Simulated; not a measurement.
A structure of HfS2 on HfS2 (HfS2 octahedral (1T); facing atoms over hollows or bridges) off equilibrium:

```xyz
6
Lattice="3.6177 0.0000 0.0000 -1.8089 3.1330 0.0000 0.0000 0.0000 27.1000" Properties=species:S:1:pos:R:3 pbc="T T T"
S      1.8089     1.0443     9.0000
Hf     0.0000     0.0000    10.4500
S      0.0000     2.0887    11.9000
S      1.5074     2.6109    15.2000
Hf    -0.3015     1.5665    16.6500
S      1.5074     0.5222    18.1000
```

Method: PBE+D3(BJ) (plane waves to 420 eV, PAW). Spin–orbit coupling is left out. Its k-point mesh 9×9×1, Fermi–Dirac width 0.01 eV. A dipole correction is on.

### Question
What forces act on the atoms (eV/Å, in the order given)?

### Answer
| atom | Fx | Fy | Fz |
|---|---|---|---|
| S1 | -0.003 | -0.001 | -0.059 |
| Hf2 | 0.001 | 0.001 | 0.042 |
| S3 | -0.012 | -0.004 | 0.089 |
| S4 | 0.012 | 0.004 | -0.089 |
| Hf5 | -0.001 | -0.001 | -0.042 |
| S6 | 0.003 | 0.001 | 0.059 |
